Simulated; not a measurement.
# By hand: formation energy of CdS (zinc blende, F-43m) from the elements

This concerns the formation energy of CdS (zinc blende, F-43m) from the elements. Reaction: S (Fddd) + Cd (hcp) → CdS (zinc blende). The sign is products less reactants. The value is per atom of the solid.

CdS (zinc blende, F-43m), 2 atoms in the cell. Conventional cell: a = b = c = 5.853 Å, α = β = γ = 90.00°.

The program with PAW potentials; structures come from PBE+D3(BJ) relaxations, nuclei static, no net charge. The program runs with its default PAW set. Other levels take these structures. The lattices are those relaxed with PBE+D3(BJ), so at other levels the solids can be strained, which adds to the spread. Larger cells are relaxed from a start prepared with the learned potential CHGNet, on a coarser mesh till forces fall under 0.03 eV/Å, which some starts already meet. A dispersion term (D3(BJ), or D4 for r2SCAN) was computed beside these levels and is taken off wherever the name lacks it.

Total energies of the cells in eV, at zero smearing width. They compare only within one column; the weights balance every element.

```json
[
 {"cell": "CdS (zinc blende)", "atoms": "2", "weight": "+32", "r2SCAN": "-9175.60887", "LDA": "-8988.62109"},
 {"cell": "S (Fddd)", "atoms": "32", "weight": "−1", "r2SCAN": "-28985.86311", "LDA": "-27823.41661"},
 {"cell": "Cd (hcp)", "atoms": "2", "weight": "−16", "r2SCAN": "-16536.35203", "LDA": "-16235.73333"}
]
```

r2SCAN: 32 × (-9175.60887) − (-28985.86311) − 16 × (-16536.35203) = -51.988 eV; dividing by 64 atoms gives -0.81 eV/atom.

LDA: 32 × (-8988.62109) − (-27823.41661) − 16 × (-16235.73333) = -40.725 eV; dividing by 64 atoms gives -0.64 eV/atom.

What follows from the r2SCAN value: A formula unit of CdS has 2 atoms, so it forms with -0.8123 × 2 = -1.625 eV, or -156.8 kJ/mol at 96.485 kJ/mol per eV.
